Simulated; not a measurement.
Rb₂ZnF₄ (space group I4/mmm, No. 139; a cell from a computed database, its experimental status unchecked)

Rb$_{2}$ZnF$_{4}$ is taken in the tetragonal space group I4/mmm (No. 139), Pearson symbol tI14. Lattice parameters: a = b = 4.184 Å, c = 13.734 Å, α = β = γ = 90.00°. Rb on 4e sees 9 F at 2.821–2.959 Å. Zn on 2a has 6 F at 2.036–2.092 Å (octahedral). F1 on 4e sees 1 Zn at 2.036 Å and 5 Rb at 2.821–2.959 Å (octahedral). F2 on 4c has 2 Zn at 2.092 Å and 4 Rb at 2.901 Å (octahedral). (Neighbours: up to the widest gap in distance over summed covalent radii, below 1.35, at either atom; cation-cation and far metal-metal contacts left out.)
(The calculation used a cell of 7 atoms; values per cell refer to that cell.)

Method: PBE-D3(BJ), PAW, cutoff 420 eV, no SOC, earlier PAW set. Settings: 11×11×11 k-points, 0.05 eV Fermi–Dirac smearing.

| Quantity | Result |
|---|---|
| Volume per atom | 17.17 Å³ |
| Density | 4.31 g/cm³ |
| Band gap | 4.41 eV, indirect, P → Γ |
| Lowest conduction-band minima above the VBM | Γ 4.41 eV |
| Total energy | -1870.749 eV/atom (σ→0; compares only within this code and set-up) |

Whether these cells are dynamically stable was not tested.
